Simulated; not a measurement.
Defect migration in rock-salt TiN: interstitial O, neutral cell. The step: a concerted move, in which O travels most; the atom moves 2.12 Å along (0.50, 0.00, 0.00) of the unit cell; the moving atom starts with neighbours 4 N at 2.14; 4 Ti at 1.91 Å and ends with 4 N at 2.14; 4 Ti at 1.91 Å. DFT values are from the program (plane-wave PAW, 420 eV unless said) in a cell of 64 host sites, spin-restricted, static, with no finite-size correction. Sites that were not tried may lie lower. For the PBE band: the saddle point's order was not checked, and it lies on a symmetry element of the cell, where a band can be held.

| Level | Forward barrier (eV) | Cost of the band or of the saddle's single point |
|---|---|---|
| CHGNet universal potential (has no charge state), its own band | 1.34 | - |
| PBE, a 3×3×3 k-point mesh shifted by half a step, band relaxed | 1.76 | about 6 core-hours (a rough figure) |
| PBE, a 4×4×4 k-point mesh shifted by half a step, same geometries | 1.77 | very roughly 12 core-minutes |
| r2SCAN at 500 eV, a 3×3×3 k-point mesh shifted by half a step, same geometries | 1.89 | around 10 core-minutes (rough) |

The program is a code for electronic structure.
